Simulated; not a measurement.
# A computed series for ZnCu2SnS4: response to strain

Start from ZnCu$_{2}$SnS$_{4}$ (space group I-4, No. 82; a = 5.468 Å, c = 10.935 Å). Axes: x, y, z lie along a, b, c of the conventional cell.

Strains are applied to the cell and any free atomic positions relax.

Calculations: PBE (plane waves to 420 eV, PAW, no spin-orbit coupling).

Notes on the quantities. pressure: mean of the normal stresses, compression positive; energy relative to the base: free energy F.

| variant | pressure | volume per atom | energy relative to the base |
|---|---|---|---|
| base | 0.0 GPa | 20.44 Å³ | 0 meV/atom |
| uniaxial strain ε_zz = +0.75 % | -0.5 GPa | 20.59 Å³ | +0.3 meV/atom |
| uniaxial strain ε_zz = +1.50 % | -1.0 GPa | 20.74 Å³ | +1.3 meV/atom |
| uniaxial strain ε_zz = +2.25 % | -1.4 GPa | 20.90 Å³ | +2.9 meV/atom |
| uniaxial strain ε_zz = +3.00 % | -1.9 GPa | 21.05 Å³ | +5.1 meV/atom |

A case with no gap was solved on a k-mesh chosen for an insulator, which is coarse for it. Whether these cells are dynamically stable was not tested. The final runs are not spin-polarised.

The program is a first-principles code.
